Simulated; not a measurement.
## wurtzite GaN (P6_3mc) under uniaxial stress along c

Cell and atoms are relaxed with PBEsol to each stress (compression positive); bands and masses by PBEsol with spin-orbit coupling, rigid bands (plane waves, PAW). Strains are changes of length against the unloaded cell.

```xyz
4
Lattice="3.1826 0.0000 0.0000 -1.5913 2.7562 0.0000 0.0000 0.0000 5.1855" Properties=species:S:1:pos:R:3 pbc="T T T"
Ga     1.5913     0.9187     2.5885
Ga     0.0000     1.8375     5.1813
N      1.5913     0.9187     4.5415
N      0.0000     1.8375     1.9487
```

| stress (GPa) | strain c (%) | strain basal x (%) | gap (eV) | mₑ* c | mₑ* basal x | mₕ* c | mₕ* basal x |
|---|---|---|---|---|---|---|---|
| -2.00 | 0.58 | -0.11 | 1.823 | 0.163 | 0.184 | 1.95 | 1.30 |
| -1.00 | 0.29 | -0.06 | 1.850 | 0.165 | 0.185 | 1.88 | 1.36 |
| 0 | 0 | 0 | 1.875 | 0.167 | 0.186 | 1.78 | 1.44 |
| 1.00 | -0.29 | 0.06 | 1.897 | 0.169 | 0.186 | 1.63 | 1.53 |
| 2.00 | -0.58 | 0.12 | 1.920 | 0.171 | 0.187 | 1.43 | 1.60 |

c is the direction of the load; basal y strains as basal x. Masses are conductivity masses at 300 K in electron masses.

Q: From the two loads next to zero, find the Young modulus and the ratio of transverse to axial strain.

A: Between -1.00 and 1.00 GPa the strain along c changes by -0.58 % and that along basal x by 0.11 % (from the unrounded cell lengths). The modulus is 2.00/0.0058 = 340 GPa and the ratio of the strains about 0.2 (PBEsol, atoms relaxed).

Q: How fast does the gap move on either side of zero load?

A: Under tension, (1.823 − 1.875) eV over -2.00 GPa = 26 meV/GPa, or about -9.0 eV per unit strain; under compression it is slightly slower, (1.920 − 1.875) eV over 2.00 GPa, or about -7.8 eV per unit strain. Each band edge is resolved to about 0.0016 eV, and the slopes lie so close that these rows don't firmly tell them apart.

Masses are those of dilute carriers in rigid bands with one relaxation time, without polarons. Third decimals of gaps are kept for the arithmetic. Every relaxation keeps the wurtzite phase (space group P6_3mc under this load), so a transition, a distortion that breaks the symmetry or fracture can't show.
